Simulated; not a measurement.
Na: response to strain

Start from Na in the bcc (W type) structure (space group Im-3m, No. 229; a = 4.199 Å; relaxed with 0.1 eV smearing). Axes: x, y, z lie along the cube axes.

Strains are applied to the cell and any free atomic positions relax.

The values are results of PBE, no spin-orbit coupling, not measurements.

Notes on the quantities. energy relative to the base: free energy F.

```tsv
variant	energy relative to the base	volume per atom
base	0 meV/atom	37.02 Å³
tensor shear ε_xy = +0.86 %	+0.2 meV/atom	37.02 Å³
tensor shear ε_xy = +2.00 %	[?]	37.01 Å³
tensor shear ε_xy = +1.14 %	[?]	37.02 Å³
tensor shear ε_xy = +1.43 %	[?]	37.02 Å³
tensor shear ε_xy = +1.71 %	[?]	37.01 Å³
tensor shear ε_xy = +0.57 %	+0.1 meV/atom	37.02 Å³
tensor shear ε_xy = +0.29 %	0.0 meV/atom	37.02 Å³
```

**Question.** Some entries are withheld; estimate them.

**Answer.** 
- tensor shear ε_xy = +2.00 %, energy relative to the base: +1.2 meV/atom
- tensor shear ε_xy = +1.14 %, energy relative to the base: +0.4 meV/atom
- tensor shear ε_xy = +1.43 %, energy relative to the base: +0.6 meV/atom
- tensor shear ε_xy = +1.71 %, energy relative to the base: +0.8 meV/atom

Stability against distortions was not tested.
